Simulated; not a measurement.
For Nb₂O₅ (C2/m, No. 12, 7 atoms in the cell; start mp-1595), PBEsol (PAW) gives:

- bulk modulus B0 = 159 GPa
- band gap = 2.19 eV

Q: What does r²SCAN (PAW) give for the same quantities?

A: 
- bulk modulus: 153 GPa (shrinks by 3.8 %)
- band gap: 2.75 eV (grows by 0.56 eV)

Changes are worked out from the printed values.

Unless a cell is named, each level is at its own relaxed cell (PBEsol 13.90, r²SCAN 14.03 Å³/atom).

Spin–orbit coupling is included only where a level's name says +SOC; with heavier elements it mostly lowers gaps and can invert bands. Density-functional gaps are differences of (generalised) Kohn–Sham levels.

Caveats: the bulk modulus is −V dP/dV from two relaxed cells at ±2 % in volume (PBEsol, r²SCAN); the relaxation could not lower the start's symmetry, so the cell can be a saddle point above a distorted one (PBEsol, r²SCAN). The program's density-functional and Hartree–Fock values are scalar-relativistic unless marked +SOC, with PAW data made under PBE.

A start named mp-… is a Materials Project structure, which need not be a measured phase.
